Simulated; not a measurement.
Lowest of 7 computed structures of the (110) face of germanium against the chemical potentials of H and Cl, with its surface energy in J/m². Each slab's bottom is built like the top and closed by H; its share is half the symmetric H-closed slab's excess energy. Atoms count from the bulk crystal, ½ H2 and ½ Cl2 at 0 K; no zero-point or thermal terms; pairings within the small cells named, not the largest reconstructions. Small differences also carry the error of unlike k-meshes. Structures: A: no caps, with the top Ge atoms held level by symmetry (buckling, not tried here, would lower its energy and widen its field); B: Cl on 1 of 2 dangling bonds, none on a one-bond Ge at depth 0.0 Å; C: Cl on every dangling bond; D: H on every dangling bond; E: Cl on a one-bond Ge at depth 0.0 Å, H on the other 1 dangling bonds.

The numbers are results of PBE (plane waves to 420 eV, PAW), not measurements.

| Δμ(H) (eV) | Δμ(Cl) = -2.6 eV | Δμ(Cl) = -2.2 eV | Δμ(Cl) = -1.9 eV | Δμ(Cl) = -1.6 eV | Δμ(Cl) = -1.3 eV |
|---|---|---|---|---|---|
| -1.6 | A 1.27 | A 1.27 | B 1.07 | C 0.80 | C 0.39 |
| -1.3 | ? | A 1.27 | B 1.07 | C 0.80 | C 0.39 |
| -1.0 | A 1.27 | A 1.27 | B 1.07 | C 0.80 | C 0.39 |
| -0.7 | A 1.27 | ? | B 1.07 | C 0.80 | ? |
| -0.4 | ? | D 0.88 | D 0.88 | E 0.71 | ? |

### Question
What belongs in the gaps?

### Answer

- -1.3, Δμ(Cl) = -2.6 eV: A 1.27
- -0.7, Δμ(Cl) = -2.2 eV: A 1.27
- -0.7, Δμ(Cl) = -1.3 eV: C 0.39
- -0.4, Δμ(Cl) = -2.6 eV: D 0.88
- -0.4, Δμ(Cl) = -1.3 eV: C 0.39
